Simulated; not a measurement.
Base system: Te in the diamond structure (space group Fd-3m, No. 227; a = 7.186 Å; a hypothetical phase, not in the database extracts checked; relaxed with 0.1 eV smearing). Axes: x, y, z lie along the cube axes.

Method: DFT with PBE, PAW potentials and a 420 eV plane-wave cutoff, spin-orbit coupling left out.

A first run, uniaxial strain ε_yy = +1.14 %, gives secant values C11 ≈ 20 GPa and C12 ≈ 29 GPa from its stress. A second run applies isotropic strain −1.44 %.

**Question.** What does linear elasticity predict for the bulk modulus −ΔP/(ΔV/V₀) in the second run, and what does the run give?

**Answer.** Linear elasticity: (C11 + 2 C12)/3 = 26 GPa. The run gives 30 GPa; any difference comes from nonlinear terms at these strains and numerical noise.

C12 exceeds C11, so this cubic structure is elastically unstable against tetragonal shear; only its symmetry holds it in the relaxation. No phonons were computed.
